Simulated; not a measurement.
Input and output of a relaxation of the atoms for YN (I4mm, 2 atoms in the cell).

Level of theory: PBE, PAW files (plane waves).

The change in words: one atom moved by 0.15 angstrom; relax: default → atoms; relax.f_tol: default → 0.2 eV/Å. Reference geometry:
```xyz
2
Lattice="0.0000 2.4278 2.4278 2.4278 0.0000 2.4278 2.4278 2.4278 0.0000" Properties=species:S:1:pos:R:3 pbc="T T T"
Y      0.0000     0.0000     0.0000
N      2.4278     2.4278     2.4278
```

Reference input (self-consistent single point, DFT, PBE, plane waves, PAW files): basis.ecutwfc = 420 eV; kpoints.mp_grid.grid = 9 9 9; hamiltonian.xc = pbe; hamiltonian.pseudopotentials = {kind: paw} (the program's default PAW files); scf.occupations.method = fermi_dirac; scf.occupations.width = 0.01 eV. This run's input differs from it in these lines:

```diff
@@ -7,3 +7,3 @@
   atoms:
-    - { symbol: Y, position_ang: [0.000000, 0.000000, 0.000000] }
+    - { symbol: Y, position_ang: [-0.000000, -0.000000, 0.149999] }
     - { symbol: N, position_ang: [2.427800, 2.427800, 2.427800] }
@@ -23,2 +23,4 @@
     width: 0.01
+relax:
+  f_tol: 0.2
 output:
```

The program printed (abridged):

```
   [... SCF lines of the steps left out ...]
relax step   1: F+E_penalty+E_count = -4236.05875601 eV  Δ(F+E_penalty+E_count) = +0.000e0 eV  max|allowed force component| = 5.048e-1 eV/Å  Δτ_max = 0.0000 Å  (6 SCF iters, dr2 threshold 1.00e-4 eV, accepted)
relax step   2: F+E_penalty+E_count = -4236.07903048 eV  Δ(F+E_penalty+E_count) = -2.027e-2 eV  max|allowed force component| = 2.320e-1 eV/Å  Δτ_max = 0.0282 Å  (6 SCF iters, accepted)
relax step   3: F+E_penalty+E_count = -4236.08777539 eV  Δ(F+E_penalty+E_count) = -8.745e-3 eV  max|allowed force component| = 3.404e-3 eV/Å  Δτ_max = 0.0455 Å  (6 SCF iters, accepted)
the relaxation is at rest under the 8 symmetry operations that the run kept from its start: a minimum is not shown …
Free energy (F): -4236.087775 eV
Internal energy: -4236.087775 eV  (E = F + TS)
E sigma→0 (E₀):  -4236.087775 eV
Entropy (-TS):   -0.000000 eV (-0.000 meV/atom)
Fermi energy:    12.414758 eV
--- Forces (eV/Å), atoms counted from 1 ---
  atom   1  Y      0.00000000     0.00000000    -0.00340547
  atom   2  N      0.00000000     0.00000000     0.00340237
--- Stress (GPa, compression-positive) ---
        5.311097       0.000000       0.000000
        0.000000       5.311097       0.000000
        0.000000       0.000000       5.312919
  P = ⅓ Tr σ = 5.3117 GPa (53.117 kbar)
   [... lines left out ...]
--- Relaxed structure (3 steps of the walk, 3 accepted, 0 SCFs on fresh bases) ---
  F+E_penalty+E_count = -4236.08777539 eV   max|allowed force component| = 3.404e-3 eV/Å
  atoms:
    - { symbol: Y, position: [0.015724677002266974, 0.015724677002266974, -0.015724677002266974] }
    - { symbol: N, position: [0.515167282796728, 0.515167282796728, 0.48483271720327203] }
```

The run converged.  The full log also holds: “iter 5 did not close the SCF: its close was put off for the readings that it lacked (scf_convergence_deferred on its scf_iter line)”. The full log also holds: “iter 5 did not close the SCF: its close was put off for the readings that it lacked (scf_convergence_deferred on its scf_iter line)”.

Summary of the result:
```
Property                                                 Value
-----------------------------------------------  -------------
Free energy E − TS (on the zero of these files)  -4236.0878 eV
Gap on the k-point mesh                                0.21 eV
Pressure                                              5.31 GPa
Largest force (vector length)                       0.003 eV/Å
Relaxation steps                                             3
```

The starting cell has typed, rounded lattice constants, without a prior relaxation at this level. Its lattice was rescaled by up to half a per cent. For this run, on top of that: one atom moved by 0.15 angstrom. The relaxation keeps the symmetry of its start, so its end need not be a minimum. The program's pressure includes its estimate of the finite-basis (Pulay) stress.

Keys are those of the program.
